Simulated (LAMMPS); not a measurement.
Consider a slab of Pt (fcc) cut on the (111) plane, one half shifted rigidly along [1-10] and [11-2] of the cubic cell, atoms relaxed along the normal alone (0 K).

Model: classical force field (static), pair style eam, the elements' _u3.eam files (universal-3 set of Foiles, Baskes and Daw), run in LAMMPS.

What does the simulation give for the largest energy on the generalized stacking-fault surface, and the unstable stacking-fault energy on the way to the intrinsic stacking fault?

largest energy on the surface: 850 mJ/m²; unstable stacking-fault energy on the way to the intrinsic fault: 136 mJ/m².
